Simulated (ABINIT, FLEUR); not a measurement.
An ABINIT input for a self-consistent single point of Na2S (P1, 3 atoms in the cell) (DFT, PBE, plane waves, norm-conserving pseudopotentials (PseudoDojo nc-sr-05 PBE standard)):

```
# Na2S, PseudoDojo nc-sr-05 PBE standard
pp_dirpath "./"
pseudos "Na.upf, S.upf"
acell 3*1.0 Angstrom
rprim
         0.0000000000    3.3321300000    3.3321300000
         3.3321300000    0.0000000000    3.3321300000
         3.3321300000    3.3321300000    0.0000000000
natom 3
ntypat 2
znucl 11 16
typat 1 1 2
xred
         0.2567510000    0.2460320000    0.2450750000
         0.7422010000    0.7543370000    0.7538840000
         0.0010480000    0.9996320000    0.0010410000
ecut 44
occopt 3
tsmear 0.02 eV
nband 17
kptopt 1
ngkpt 6 6 6
nshiftk 1
shiftk 0 0 0
nstep 60
tolvrs 1.0e-10
prtwf 0
prtden 0
enunit 2
```

Write the same calculation as an input for FLEUR.

This is the input that was run; spellings and numerical settings could be chosen otherwise.

Input of the input generator:

```
Na2S crystal
&input film=f /
0.0000000000 3.3321300000 3.3321300000
3.3321300000 0.0000000000 3.3321300000
3.3321300000 3.3321300000 -0.0000000000
1.8897261246
1.0 1.0 1.0

3
11 0.2567510000 0.2460320000 0.2450750000
11 0.7422010000 0.7543370000 0.7538840000
16 0.0010480000 -0.0003680000 0.0010410000

&comp jspins=1 /
&kpt div1=6 div2=6 div3=6 gamma=t /
&end /
```

```xml
<?xml version="1.0" encoding="UTF-8" standalone="no"?>
<fleurInput fleurInputVersion="0.39">
   <comment>
      Na2S crystal                                                                                        
   </comment>
   <calculationSetup>
      <cutoffs Kmax="4.0" Gmax="12.0" GmaxXC="12.0" numbands="0"/>
      <scfLoop itmax="80" minDistance="0.00001" maxIterBroyd="40" imix="Anderson" alpha="0.05" precondParam="0.0" spinf="2.0"/>
      <coreElectrons ctail="T" frcor="F" kcrel="0" coretail_lmax="0"/>
      <xcFunctional name="pbe" relativisticCorrections="F"/>
      <magnetism jspins="1"/>
      <soc l_soc="F" theta="0.0" phi="0.0" spav="F"/>
      <expertModes spex="0" secvar="F"/>
      <geometryOptimization l_f="T" forcealpha="1.0" forcemix="BFGS" epsdisp="0.00001" epsforce="0.00001"/>
      <ldaU l_linMix="F" mixParam="0.05" spinf="1.0"/>
   </calculationSetup>
   <cell>
      <bzIntegration valenceElectrons="24.0" mode="hist" fermiSmearingEnergy="0.00073499">
         <kPointListSelection listName="default-1"/>
         <!-- k-points included here -->
         <xi:include xmlns:xi="http://www.w3.org/2001/XInclude" href="kpts.xml"> </xi:include>
      </bzIntegration>
      <!-- symmetry operations included here -->
      <xi:include xmlns:xi="http://www.w3.org/2001/XInclude" href="sym.xml"> </xi:include>
      <bulkLattice scale="1.0">
         <bravaisMatrix>
            <row-1>    0.0000000000000000     6.2968131115633970     6.2968131115633970</row-1>
            <row-2>    6.2968131115633970     0.0000000000000000     6.2968131115633970</row-2>
            <row-3>    6.2968131115633970     6.2968131115633970     0.0000000000000000</row-3>
         </bravaisMatrix>
      </bulkLattice>
   </cell>
   <atomSpecies>
      <species name="Sodium (Na)" element="Na" atomicNumber="11">
         <mtSphere radius="2.55" gridPoints="879" logIncrement="0.013"/>
         <atomicCutoffs lmax="10" lnonsphr="8"/>
         <electronConfig flipSpins="F">
            <coreConfig>(1s1/2)</coreConfig>
            <valenceConfig>(2s1/2) (2p1/2) (2p3/2) (3s1/2)</valenceConfig>
            <stateOccupation state="(3s1/2)" spinUp="0.5" spinDown="0.5"/>
         </electronConfig>
         <energyParameters s="3" p="3" d="3" f="4"/>
         <lo type="SCLO" l="0" n="2" eDeriv="0"/>
         <lo type="SCLO" l="1" n="2" eDeriv="0"/>
      </species>
      <species name="Sulfur (S)" element="S" atomicNumber="16">
         <mtSphere radius="2.55" gridPoints="879" logIncrement="0.013"/>
         <atomicCutoffs lmax="10" lnonsphr="8"/>
         <electronConfig flipSpins="F">
            <coreConfig>(1s1/2) (2s1/2) (2p1/2) (2p3/2)</coreConfig>
            <valenceConfig>(3s1/2) (3p1/2) (3p3/2)</valenceConfig>
            <stateOccupation state="(3p1/2)" spinUp="0.6666666666667" spinDown="0.6666666666667"/>
            <stateOccupation state="(3p3/2)" spinUp="1.3333333333333" spinDown="1.3333333333333"/>
         </electronConfig>
         <energyParameters s="3" p="3" d="3" f="4"/>
      </species>
   </atomSpecies>
   <atomGroups>
      <atomGroup species="Sodium (Na)">
         <relPos label="                   1">.2567510000 .2460320000 .2450750000</relPos>
         <force calculate="T" relaxXYZ="TTT"/>
      </atomGroup>
      <atomGroup species="Sodium (Na)">
         <relPos label="                   2">-.2577990000 -.2456630000 -.2461160000</relPos>
         <force calculate="T" relaxXYZ="TTT"/>
      </atomGroup>
      <atomGroup species="Sulfur (S)">
         <relPos label="                   3">.0010480000 -.0003680000 .0010410000</relPos>
         <force calculate="T" relaxXYZ="TTT"/>
      </atomGroup>
   </atomGroups>
   <output dos="F" band="F" slice="F">
      <checks vchk="F" cdinf="F"/>
      <bandDOS minEnergy="-.5*Htr" maxEnergy="0.5*Htr" sigma="0.015" storeEVData="T"/>
      <vacuumDOS vacdos="F" integ="F" star="F" nstars="0" locx1="0.0" locy1="0.0" locx2="0.0" locy2="0.0" nstm="0" tworkf="0.0"/>
      <unfoldingBand unfoldBand="F" supercellX="1" supercellY="1" supercellZ="1"/>
      <plotting iplot="0" polar="F">
         <plot TwoD="T" vec1="  1.0  0.0  0.0" vec2="  0.0  1.0  0.0" vec3="  0.0  0.0  1.0" zero="  0.0  0.0  0.0" file="plot"/>
      </plotting>
      <chargeDensitySlicing numkpt="0" minEigenval="0.0" maxEigenval="0.0" nnne="0" pallst="F"/>
      <specialOutput eonly="F"/>
      <magneticCircularDichroism mcd="F" energyLo="-10.0" energyUp="0.0"/>
   </output>
  <!-- We include the file relax.xml here to enable relaxations (see documentation) -->
  <xi:include xmlns:xi="http://www.w3.org/2001/XInclude" href="relax.xml"> <xi:fallback/> </xi:include>
</fleurInput>
```

Basis settings and potentials, where a program has them, do not carry over. This input uses DFT, PBE, all-electron FLAPW (FLEUR), scalar-relativistic valence.

The starting cell has typed, rounded lattice constants, without a prior relaxation at this level. Its lattice was rescaled by a random factor within 2.5 % of one. For this run, on top of that: atoms moved at random.
